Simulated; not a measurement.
Mg2Ge: pressure series

The parent structure is Mg₂Ge in the anti-fluorite structure (space group Fm-3m, No. 225; a = 6.367 Å).

Cell and atoms are relaxed at each pressure.

Calculations: r2SCAN/PAW, without spin-orbit coupling.

Candidates:
(a) pressure −1 GPa
(b) pressure 10 GPa
(c) pressure 3 GPa
(d) pressure 0.7 GPa
(e) pressure 7.5 GPa

Before the change:

```
Quantity              Result
-------------------  -------
Smallest direct gap  1.67 eV
```

**Question.** Order them by smallest direct gap, highest first.

**Answer.** (b) pressure 10 GPa (2.53 eV), (e) pressure 7.5 GPa (2.34 eV), (c) pressure 3 GPa (1.97 eV), (d) pressure 0.7 GPa (1.74 eV), (a) pressure −1 GPa (1.55 eV)

Load acts through the strain it causes; cell and atoms are relaxed under it. Whether these cells are dynamically stable was not tested. No other phases were tried under pressure.
